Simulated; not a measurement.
**Carrier properties of MoS2 under load (space group R3m)**

Input:

```
MoS2
1.0
    1.55083     0.89537     5.68434
   -1.55083     0.89537     5.68434
    0.00000    -1.79074     5.68434
Mo S
1 2
Cartesian
  0.00000   0.00000  17.04817
  0.00000   0.00000   7.24108
  0.00000   0.00000   4.12141
```

All values below come from PBEsol+D3BJ with spin-orbit coupling, rigid bands (plane waves, PAW). Condition of this run: hydrostatic pressure 2 GPa (the target of the relaxation). Geometry: cell and atoms relaxed with PBEsol+d3bj, then loaded as said.

- band gap: 0.35 eV
- electron conductivity mass (300 K, dilute): 0.63 (x), 0.63 (y), 0.42 (z) mₑ
- hole conductivity mass (300 K, dilute): 0.41 (x), 0.41 (y), 1.29 (z) mₑ
- effective density of states N_c (300 K): 3.5e19 cm⁻³
- effective density of states N_v (300 K): 1.1e19 cm⁻³
- density-of-states mass, electrons: 1.25 mₑ
- density-of-states mass, holes: 0.59 mₑ
- Seebeck coefficient, n-type 1e19 cm⁻³, 300 K: -346 μV/K
- best n-type power factor at 300 K for τ = 10 fs (best axis; densities from 1e16 to 1e21 cm⁻³ tried, whether or not they can be reached): 22 μW/(cm·K²) at 3e20 cm⁻³
- Seebeck coefficient, p-type 1e19 cm⁻³, 300 K: 233 μV/K
- best p-type power factor at 300 K for τ = 10 fs (best axis; densities from 1e16 to 1e21 cm⁻³ tried, whether or not they can be reached): 4.5 μW/(cm·K²) at 3e19 cm⁻³

Rigid bands; masses and Seebeck coefficients take one relaxation time τ for all states and one kind of carrier; polarons and phonon drag are left out. Geometry: cell and atoms relaxed with PBEsol+D3(BJ).

MoS2 under load (space group R3m) is not the form stable at room temperature and pressure; it is a metastable, high-pressure, high- or low-temperature or hypothetical form. PBEsol with a dispersion correction tends to overbind, so the cell can be several per cent short, in bad cases over ten, which usually narrows a gap: MoS2 under load (space group R3m).
